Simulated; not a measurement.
Data:

End structure of H on the 1x1 (0001) surface of hcp Ru, one in a 1x1 cell, started at the site 'bridge Ru-Ru (span 2.7 Å)':

```yaml
crystal:
  lattice:
    - [2.72140, 0.00000, 0.00000]
    - [-1.36070, 2.35680, 0.00000]
    - [0.00000, 0.00000, 25.50000]
  atoms:
    - { symbol: Ru, position: [0.66667, 0.33333, 0.37633] }
    - { symbol: Ru, position: [0.33333, 0.66667, 0.45766] }
    - { symbol: Ru, position: [0.66632, 0.33316, 0.54152] }
    - { symbol: Ru, position: [0.33240, 0.66620, 0.62501] }
    - { symbol: H, position: [0.99917, 0.99959, 0.66527] }
```

Model: 5-atom slab, 6.3 Å thick at the start under the adsorbate (thin: gaps and levels are the slab's own), 12x12x1 mesh, Fermi-Dirac 0.1 eV, dipole correction, 2 atoms held, the rest relaxed; symmetry of the start imposed; no spin, no spin-orbit, no U, no dispersion correction. At the end it is bonded to 3 Ru. In PBE it is, or lies within 0.03 eV of, the lowest of the starts that converged.

A negative adsorption energy means that the adsorbate is more stable on the surface than in its reference.

**Question.** Predict the work function of the top face from PBE.

**Answer.** 4.97 eV

**Question.** Predict the change of the work function from PBE.

**Answer.** -0.028 eV

**Question.** What change of the step from the bottom to the top vacuum level, against the clean slab does PBE give?

**Answer.** -0.042 eV

**Question.** What adsorption energy against ½ H2(g) does PBE give?

**Answer.** -0.56 eV
